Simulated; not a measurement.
```xyz
9
Lattice="3.0577 0.0000 0.0000 -1.5289 2.6481 0.0000 0.0000 0.0000 22.4830" Properties=species:S:1:pos:R:3 pbc="T T T"
Li     0.0000     0.0000     0.0004
Li     0.0000     3.5308     2.4981
Li     0.0000     1.7654     4.9958
Li     0.0000     3.5308     7.4948
Li     0.0000     1.7654     9.9924
Li     0.0000     0.0000    12.4901
Li     0.0000     1.7654    14.9891
Li     0.0000     0.0000    17.4868
Li     0.0000     3.5308    19.9844
```

These are PBE (plane waves to 420 eV, PAW) values and carry that method's errors. Scalar-relativistic, without spin–orbit coupling. Its k-point mesh 27×27×5, Fermi–Dirac width 0.1 eV.

Task: Which polytype is this, and how does it compare with the cubic close-packed (fcc, 3C) form?

Result: Li 9R (hch), stacking ACBCBABAC, hexagonality 67 %, space group R-3m (the samarium-type stacking, long reported for lithium at low temperature); 0 meV/atom against 3C, layer spacing over a = 0.8170 (ideal 0.8165).
